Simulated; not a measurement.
Functionals compared on H2O on the (111) surface of silicon (2x1 π-bonded chains, buckling started the other way; a constructed slab, bottom: 2 H on 2 bottom sites), one in a cell of 52 Å², started at the site 'hollow Si over Si at depth 4.2 Å', in the program (plane waves, PAW). The structure was relaxed with PBE; the other rows are single points on it, each with its references at the same level. Cutoff 420 eV (500 eV for r2SCAN). HSE06 used the coarser mesh 2x3x1.

Model: 39-atom slab, 12.2 Å thick at the start with caps and adatoms under the adsorbate (thin: gaps and levels are the slab's own), 3x3x1 mesh, Fermi-Dirac 0.01 eV, dipole correction, 20 atoms held, the rest relaxed; no symmetry held; no spin, no spin-orbit, no U, no dispersion correction. At the end no host atom lies within bonding distance. In PBE it is, or lies within 0.03 eV of, the lowest of the starts that converged. These notes are the PBE run's. Adsorption energies are against H2O(g). A negative adsorption energy means that the adsorbate is more stable on the surface than in its reference.

```json
[
 {"functional": "PBE", "adsorption energy (eV)": "-0.11", "rough cost of the single point": "–"},
 {"functional": "RPBE", "adsorption energy (eV)": "-0.05", "rough cost of the single point": "around 2.2 core-minutes (rough)"},
 {"functional": "r2SCAN", "adsorption energy (eV)": "-0.14", "rough cost of the single point": "around 4 core-minutes (rough)"},
 {"functional": "HSE06", "adsorption energy (eV)": "-0.11", "rough cost of the single point": "very roughly 40 core-minutes"}
]
```

The program is a first-principles code.
